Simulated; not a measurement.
## InAs: response to strain

Take InAs in the zinc blende structure (space group F-43m, No. 216; a = 6.087 Å) as the base. Axes: x, y, z lie along the cube axes.

Strains are applied to the cell and any free atomic positions relax.

All numbers come from plane-wave PAW DFT at the PBEsol level (unnamed code 420 eV), without spin-orbit coupling.

Candidates:
(a) uniaxial strain ε_zz = +2.00 %
(b) uniaxial strain ε_zz = +3.00 %
(c) uniaxial strain ε_zz = +2.50 %
(d) uniaxial strain ε_zz = −1.00 %

Notes on the quantities. energy relative to the base: free energy F.

Question: Order them by energy relative to the base, lowest first.

Answer: (d) uniaxial strain ε_zz = −1.00 % (+0.7 meV/atom), (a) uniaxial strain ε_zz = +2.00 % (+2.7 meV/atom), (c) uniaxial strain ε_zz = +2.50 % (+4.2 meV/atom), (b) uniaxial strain ε_zz = +3.00 % (+6.1 meV/atom)

A case with no gap was solved on a k-mesh chosen for an insulator, which is coarse for it. No phonon test of stability was made. The final runs are not spin-polarised.
